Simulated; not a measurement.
A 65-atom cell of O interstitial started as a split pair with O in rock-salt MgO, charge −2, off equilibrium (a step of a relaxation). The numbers are results of PBE, PAW (plane waves to 420 eV), not measurements. 2×2×2 shifted k-points, no spin polarisation. The relaxation began from the geometry relaxed at the charge before, with small random moves. Other starts of this defect can end lower.

```
65
Lattice="8.507 0.000 0.000 0.000 8.507 0.000 0.000 0.000 8.507" Properties=species:S:1:pos:R:3 pbc="T T T"
Mg     0.065     0.043    -0.039
Mg     0.022     2.213     2.130
Mg     2.197     0.023     2.162
Mg     2.166     2.154     0.022
O      0.020     2.140    -0.001
O      2.147     0.012     0.006
O      2.237     2.227     2.129
Mg     0.043     0.010     4.329
Mg     0.008     2.152     6.386
Mg     2.161     0.002     6.382
Mg     2.087     2.104     4.218
O      0.023     0.012     6.384
O      0.004     2.231     4.359
O      2.228     0.004     4.345
O      2.139     2.134     6.390
Mg     0.013     4.224    -0.039
Mg     0.055     6.334     2.175
Mg     2.163     4.258     2.126
Mg     2.130     6.341    -0.037
O      0.021     4.253     2.140
O      0.176     6.137    -0.245
O      2.172     4.225    -0.001
O      2.135     6.382     2.143
Mg     0.005     4.258     4.283
Mg     0.012     6.347     6.351
Mg     2.140     4.248     6.378
Mg     2.169     6.392     4.285
O      0.013     4.221     6.348
O      0.025     6.376     4.264
O      2.141     4.255     4.261
O      2.172     6.379     6.349
Mg     4.226     0.012    -0.031
Mg     4.263     2.151     2.133
Mg     6.363     0.055     2.189
Mg     6.345     2.112    -0.043
O      4.266     0.011     2.146
O      4.230     2.164    -0.004
O      6.136     0.153    -0.250
O      6.379     2.139     2.127
Mg     4.261     0.005     4.279
Mg     4.254     2.132     6.372
Mg     6.356     0.007     6.348
Mg     6.412     2.156     4.289
O      4.221     0.009     6.342
O      4.276     2.136     4.263
O      6.383     0.013     4.268
O      6.387     2.164     6.359
Mg     4.283     4.271     0.006
Mg     4.231     6.352     2.135
Mg     6.351     4.220     2.136
Mg     6.501     6.503     0.127
O      4.224     4.223     2.133
O      4.235     6.380     0.003
O      6.385     4.237     0.000
O      6.147     6.133     2.304
Mg     4.258     4.247     4.260
Mg     4.285     6.387     6.405
Mg     6.392     4.274     6.402
Mg     6.343     6.339     4.253
O      4.264     4.257     6.386
O      4.226     6.376     4.292
O      6.384     4.221     4.293
O      6.388     6.379     6.342
O      0.397     0.427     2.534
O     -0.889    -0.897     1.232
```

**Question.** Which atoms (counted from 1) feel the largest forces, and how much energy is released by the end of this relaxation?

**Answer.** 
```json
[
 {"atom": "O65", "Fx": "-0.15", "Fy": "-0.22", "Fz": "-0.21", "size (eV/Å)": "0.34"},
 {"atom": "Mg2", "Fx": "0.10", "Fy": "-0.21", "Fz": "0.19", "size (eV/Å)": "0.30"},
 {"atom": "Mg8", "Fx": "0.00", "Fy": "0.19", "Fz": "-0.21", "size (eV/Å)": "0.28"},
 {"atom": "O38", "Fx": "-0.03", "Fy": "0.26", "Fz": "-0.07", "size (eV/Å)": "0.27"}
]
```
Relaxation lowers the energy by 0.16 eV.
